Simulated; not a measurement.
# A computed series for LaWN3: pressure series

The reference is LaWN$_{3}$ (space group P4mm, No. 99; a = 3.934 Å, c = 4.136 Å; a cell from a computed database, its experimental status unchecked).

Cell and atoms are relaxed at each pressure.

All numbers come from Kohn–Sham DFT with the PBEsol functional, run with PAW and 420 eV plane waves, no spin-orbit coupling.

| pressure (GPa) | volume per atom (Å³/atom) |
|---|---|
| 0 | 12.803 |
| 0.3 | 12.781 |
| 0.7 | ? |
| 1.5 | 12.681 |
| 3 | 12.575 |
| 5 | 12.451 |
| 7.5 | 12.312 |

Question: Fit the third-order Birch–Murnaghan form P(V) = (3B₀/2)[(V₀/V)^(7/3) − (V₀/V)^(5/3)]·[1 + (3/4)(B₀′ − 4)((V₀/V)^(2/3) − 1)] (squares taken in P) to the rows shown and predict the withheld row.

Answer: Least squares on the printed values gives V₀ = 12.804 Å³/atom, B₀ = 147 GPa, B₀′ = 14.4; this predicts 12.745 Å³/atom, and the run gives 12.748 Å³/atom, 0.003 higher.

Load acts through the strain it causes; cell and atoms are relaxed under it. Whether these cells are dynamically stable was not tested. Competing high-pressure phases were not computed. All final runs are without spin polarisation.
